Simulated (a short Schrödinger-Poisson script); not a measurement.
# Symmetric double-gate stack, ZrO2 on p-type Si(110)

Stack: symmetric double-gate stack, ZrO2 on p-type Si(110), at 400 K.

| layer | material | thickness (nm) | Na (cm⁻³) |
|---|---|---|---|
| 1 | ZrO2 | 10.4 | - |
| 2 | Si | 20 | 5e17 |
| 3 | ZrO2 | 10.4 | - |

Constants are typed, rounded textbook-type inputs, not results; the design itself was drawn at random and stands for no fabricated device. ZrO2: permittivity 25, conduction-band edge (eV) 1.45, gap (eV) 5.7, electron mass (mₑ) 0.3. Si: permittivity 11.7, conduction-band edge (eV) 0, gap (eV) 1.124, Nv at 300 K (cm⁻³) 3.1e19.

Channel valleys (confinement mass, in-plane density-of-states mass, number): Δ4 0.315, 0.324, 4; Δ2 0.19, 0.417, 2. At the gates, both at one voltage, the conduction-band edge of layer 1 lies 1.72 eV − eVg above the Fermi level of the channel. Gaps are held at their typed values at every temperature. Mesh 0.03 nm at interfaces.

From a short Schrödinger-Poisson script (our own, NumPy): 1D Poisson equation in equilibrium, electrons quantum, Hartree (BenDaniel-Duke, 12 states a valley, the channel's in-plane mass for all, wave functions ending at the dielectric), parabolic valleys, classical holes, full ionisation, no traps, pinning or gate leakage.

```csv
Vg (V),electrons (cm⁻²),C (μF/cm²),Δ4 E0 (meV),Δ4 E1 (meV),Δ2 E0 (meV),Δ2 E1 (meV)
-0.05,9.33e8,0.00439,392.3,395.9,395.2,404.4
0,3.96e9,0.0185,342.5,346.1,345.4,354.6
0.05,1.65e10,0.0752,293.3,296.9,296.3,305.4
0.1,6.40e10,0.268,246.6,250.0,249.7,258.5
0.15,2.07e11,0.693,206.2,209.1,209.7,217.8
0.2,5.03e11,1.21,175.6,177.6,179.9,186.7
0.25,9.47e11,1.62,153.3,154.4,159.1,164.4
0.3,1.50e12,1.92,136.4,137.0,144.0,148.0
0.35,2.14e12,2.15,122.9,123.3,132.5,135.4
0.4,2.84e12,2.32,111.8,112.0,123.3,125.4
0.45,3.58e12,2.46,102.3,102.4,115.6,117.2
0.5,4.37e12,2.57,94.1,94.2,109.1,110.2
0.55,5.18e12,2.66,86.9,87.0,103.4,104.3
0.6,6.03e12,2.74,80.5,80.6,98.4,99.2
0.65,6.89e12,2.81,74.8,74.8,94.1,94.6
0.7,7.78e12,2.86,69.5,69.6,90.1,90.6
0.75,8.68e12,2.91,64.7,64.7,86.6,87.0
0.8,9.59e12,2.96,60.3,60.3,83.4,83.7
0.85,1.05e13,3.00,56.2,56.2,80.4,80.7
0.9,1.15e13,3.04,52.4,52.4,77.7,77.9
0.95,1.24e13,3.07,48.8,48.8,75.2,75.4
```

Subbands count from the Fermi level. The capacitance is that of both gates.
